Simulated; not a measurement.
**SnO2, alloy series**

The reference is SnO2 in the rutile structure (space group P4_2/mnm, No. 136; a = 4.828 Å, c = 3.238 Å).

The other end (x = 1) is SiO₂ in the rutile structure (space group P4_2/mnm, No. 136): 8.05 Å³/atom, gap 5.04 eV.

Si replaces a fraction x of Sn; each row is one arrangement (x, atoms in the cell, starting space group or random), fully relaxed.

The values are results of PBE, scalar-relativistic without spin-orbit coupling, not measurements.

Notes on the quantities. band gap: an upper bound: an edge found on the path is not a true extremum; the base alone.

| change | band gap | density | mixing energy |
|---|---|---|---|
| base | 0.68 eV | 6.63 g/cm³ | – |
| x(Si) = 0.25, 12 atoms, Cmmm | 1.01 eV | 6.26 g/cm³ | +74 meV/atom |
| x(Si) = 0.25, 12 atoms, C2/m | 1.07 eV | 6.26 g/cm³ | +74 meV/atom |
| x(Si) = 0.5, 12 atoms, P2_1/c | 1.87 eV | 5.76 g/cm³ | [?] |
| x(Si) = 0.5, 12 atoms, Pmn2_1 | 1.75 eV | 5.71 g/cm³ | [?] |
| x(Si) = 0.5, 12 atoms, Pmmm | 1.47 eV | 5.60 g/cm³ | [?] |
| x(Si) = 0.75, 12 atoms, C2/m | 3.09 eV | 5.05 g/cm³ | [?] |
| x(Si) = 0.75, 12 atoms, Cmmm | 3.10 eV | 5.03 g/cm³ | +109 meV/atom |

Question: Complete the table.

Answer: 
- x(Si) = 0.5, 12 atoms, P2_1/c, mixing energy: +95 meV/atom
- x(Si) = 0.5, 12 atoms, Pmn2_1, mixing energy: +144 meV/atom
- x(Si) = 0.5, 12 atoms, Pmmm, mixing energy: +0.242 eV/atom
- x(Si) = 0.75, 12 atoms, C2/m, mixing energy: +96 meV/atom

These are small ordered cells, not random alloys; other orderings at the same x differ. Whether these cells are dynamically stable was not tested.
